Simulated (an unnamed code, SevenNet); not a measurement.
For NiAs-type CoSb, the machine-learned potential SevenNet-0 (trained on PBE and PBE+U data) gives:

lattice parameter a: 3.874 Å
lattice parameter c: 5.214 Å

Problem. What does r²SCAN in the unnamed code (plane waves, PAW) give for the same quantities?

Solution. 
- lattice constant a: 3.848 Å (falls by 0.7 %)
- lattice parameter c: 5.154 Å (decreases by 1.2 %)

Changes are worked out from the printed values.

Unless a cell is named, each level is at its own relaxed cell (SevenNet-0 16.94, r²SCAN 16.53 Å³/atom).

The crystal itself was run without spin with r²SCAN.

The unnamed code's density-functional and Hartree–Fock values are scalar-relativistic unless marked +SOC, with PAW data made under PBE.

The unnamed code is a quantum-chemistry and plane-wave program.
